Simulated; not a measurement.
S on the 1x1 (110) surface of bcc W, one in a 2x2 cell, energies for each (28.7 Å²). Energies are against ⅛ S8(g), without zero-point or thermal terms; each row is named by its start.

Calculation: PBE (plane waves to 420 eV, PAW).

Slab: 17 atoms, 6.6 Å thick at the start under the adsorbate (thin: gaps and levels are the slab's own); k 6x6x1, smearing 0.1 eV, dipole-corrected; 8 atoms held, the rest relaxed; each run with such symmetry as its start has; spin where the adsorbate may keep a moment, no spin-orbit, no U, no dispersion correction.

A negative adsorption energy means that the adsorbate is more stable on the surface than in its reference. Starts that drift may end in the same place. Heights count from the host atoms within 0.3 Å of the top one.

```json
[
 {"starting site": "top W", "E_ads (eV)": "___", "height (Å)": "2.36", "nearest host atom (Å)": "W 2.17", "bonded to": "W", "Δ work function (eV)": "0.35", "lateral drift (Å)": "0.0", "moment (μB)": "0.0"},
 {"starting site": "hollow W-W-W", "E_ads (eV)": "-3.24", "height (Å)": "1.68", "nearest host atom (Å)": "W 2.39", "bonded to": "4 W", "Δ work function (eV)": "-0.09", "lateral drift (Å)": "0.6", "moment (μB)": "–"},
 {"starting site": "bridge W-W (span 2.8 Å)", "E_ads (eV)": "-2.48", "height (Å)": "1.92", "nearest host atom (Å)": "W 2.35", "bonded to": "2 W", "Δ work function (eV)": "0.16", "lateral drift (Å)": "0.0", "moment (μB)": "–"},
 {"starting site": "bridge W-W (span 3.2 Å)", "E_ads (eV)": "-3.24", "height (Å)": "1.69", "nearest host atom (Å)": "W 2.39", "bonded to": "4 W", "Δ work function (eV)": "-0.09", "lateral drift (Å)": "0.0", "moment (μB)": "–"}
]
```

Question: Fill in the missing entries.

Answer: 
- top W, E_ads (eV): -1.52
